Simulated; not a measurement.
TiSe2, thickness series

The reference is TiSe2 in the CdI2 type structure (space group P-3m1, No. 164; a = 3.4810 Å, c = 5.8719 Å; layered, stacked along the Cartesian z axis).

Free-standing slabs (3 atom(s) a layer) normal to the stacking axis with 15 Å of vacuum; in-plane cell relaxed.

Levels (PAW): PBE-D3(BJ) (420 eV, without spin-orbit coupling); r2SCAN+rVV10 (500 eV, scalar-relativistic without spin-orbit coupling).

The base cell above is that of PBE-D3(BJ); each level relaxes its own structures.

```csv
case,"thickness between the outermost nuclei, PBE-D3(BJ)","thickness between the outermost nuclei, r2SCAN+rVV10"
1 layer,3.13 Å,[?]
2 layers,9.07 Å,[?]
3 layers,14.97 Å,15.24 Å
4 layers,20.85 Å,21.32 Å
```

Q: Complete the table.

A: 
- 1 layer, thickness between the outermost nuclei, r2SCAN+rVV10: 3.05 Å
- 2 layers, thickness between the outermost nuclei, r2SCAN+rVV10: 9.15 Å

The two levels differ by at most about 0.47 Å. They put the cases in the same order.

Whether these cells are dynamically stable was not tested. The final runs are not spin-polarised.
